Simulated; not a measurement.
Stackings of GaN-ML on BP-ML

Shifts are of the upper layer in fractions of its own cell; each row is held in its registry by symmetry or ends near it. The vacuum step is the top level less the bottom one. Sheets (BP-ML is planar boron phosphide; BP-ML and GaN-ML a predicted or substrate-bound sheet, here free; layers strained to one cell).

The numbers are results of PBE+D3(BJ) (plane waves to 420 eV, PAW), not measurements. No spin–orbit coupling; PBE gaps are too small against experiment. A dipole correction is on.

| registry and contact | space group | spacing (Å) | energy over the lowest (meV/Å²) | vacuum step (eV) | PBE gap (eV) |
|---|---|---|---|---|---|
| antiparallel, no shift; facing Ga atop P and N atop B | P3m1 | 3.58 | 4.4 | +0.14 | 1.08 |
| antiparallel, shifted by (1/3,2/3); facing N atop P | P3m1 | 3.72 | 6.5 | -0.05 | 0.63 |
| antiparallel, shifted by (2/3,1/3); facing Ga atop B | P3m1 | 3.40 | 1.0 | +0.13 | 0.75 |
| parallel, no shift; facing Ga atop B and N atop P | P3m1 | 3.79 | (withheld) | +0.07 | 0.56 |
| parallel, shifted by (1/3,2/3); facing Ga atop P | P3m1 | 3.35 | 0.0 | +0.32 | 0.85 |
| parallel, shifted by (2/3,1/3); facing N atop B | P3m1 | 3.57 | 4.3 | -0.12 | 1.02 |

### Question
Fill in the missing entries.

### Answer

- parallel, no shift; facing Ga atop B and N atop P, energy over the lowest (meV/Å²): 7.1
